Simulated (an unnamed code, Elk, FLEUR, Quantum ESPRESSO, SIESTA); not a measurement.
# FeMo2 (Fmmm, 3 atoms in the cell) computed with different codes at matched settings

Self-consistent single point.

```xyz
3
Lattice="0.0000 2.1441 6.4419 1.5806 0.0000 6.4419 1.5806 2.1441 0.0000" Properties=species:S:1:pos:R:3 pbc="T T T"
Fe     0.0000     0.0000     0.0000
Mo     1.5806     2.1441     4.3628
Mo     1.5806     2.1441     8.5209
```
Moments meant for the start (each program seeds them in its own way; μB, in the order of the atoms Fe Mo Mo): 4.0 0.0 0.0.

All programs got the same cell, k-point mesh and kind of occupations, and the same starting moments (in the unnamed code's words: kpoints.mp_grid.grid = 6 6 6; magnetization.spin_polarized = true; scf.occupations.method = gaussian; scf.occupations.width = 0.272 eV); potentials, basis and cutoffs are each program's usual ones.

```csv
code,model,pressure (GPa),largest force (eV/Å),size of the net moment (μB/atom),k-points,cutoff
SIESTA,"LDA PW92, numerical atomic orbitals DZP, PseudoDojo LDA standard norm-conserving potentials (rewritten from UPF to PSML)",-15.52,0.156,0.68,132,grid 300 Ry
Elk,"LDA (PW92), all-electron FP-LAPW, Elk's shipped species files, APW+lo basis with extra local orbitals",–,–,0.65,46,rgkmax 8
unnamed code,"LDA (PW92), PAW files made with PBE",-16.59,0.117,0.65,46,default
Quantum ESPRESSO,"LDA (PZ), GBRV 1.5 ultrasoft (LDA) pseudopotentials",-20.82,0.613,0.00,46,50 Ry
FLEUR,"LDA (Vosko-Wilk-Nusair), all-electron FLAPW (FLEUR), scalar-relativistic valence",–,0.087,0.65,46,Kmax 4.4 1/bohr
```

A dash marks a value that a program does not give, or that is left out as unsure.

The net moments differ, which can mean other magnetic states; other values may part for that reason too.

The spread over the programs that give each value: pressure within 5.30 GPa; largest force within 0.526 eV/Å; size of the net moment within 0.68 μB/atom.

The starting cell comes from a database of computed structures (which also holds hypothetical and non-ambient phases and stackings), without a prior relaxation at this level. On the unnamed code's run: With one magnetic atom in the cell only a parallel order is possible. In the base run, with a pressure of about -17 GPa the cell is away from its equilibrium volume at this level. Without a gap this mesh is coarse (it stands for a supercell whose shortest vector is 16 Å).

### Question
Why do the programs differ, and what cannot be compared?

### Answer
Quantum ESPRESSO's run lost its starting moment and ended non-magnetic, while the others kept 0.65 to 0.68 μB/atom. Its pressure and force, which stand furthest from the rest, thus belong to another magnetic state and cannot be compared with theirs as a test of the programs. The smaller differences among the magnetic runs can come from the potentials, where these differ, and from what each basis and cutoff leave unconverged. The zero of total energies and Fermi levels follows the potentials and each program's conventions, so they are not compared here. SIESTA uses small atom-centred bases, whose incompleteness enters pressures, forces and empty levels differently from a plane-wave cutoff. Elk and FLEUR treat all electrons, but the usual bases taken here (sphere radii, linearisation, local orbitals, empty states) were not tested for convergence, so the values are no reference for the others. The unnamed code's pressure is given at a fixed set of plane waves, as the other plane-wave codes print theirs; with its correction for the finite basis it is -16.55 GPa. The same LDA comes in different parametrisations, which differ slightly. Site moments depend on each program's spheres or projections; the total moment of the cell does not. The programs reduce the same mesh by symmetry to different extents, which changes the work and not the result.

The shared mesh is coarse (it stands for a supercell whose shortest vector is 16 Å), so the values are not converged in it.

Left out of this page: ABINIT and GPAW (stopped by limits of time or memory).

The unnamed code is a quantum-chemistry and plane-wave program.

Keys are those of the unnamed code.
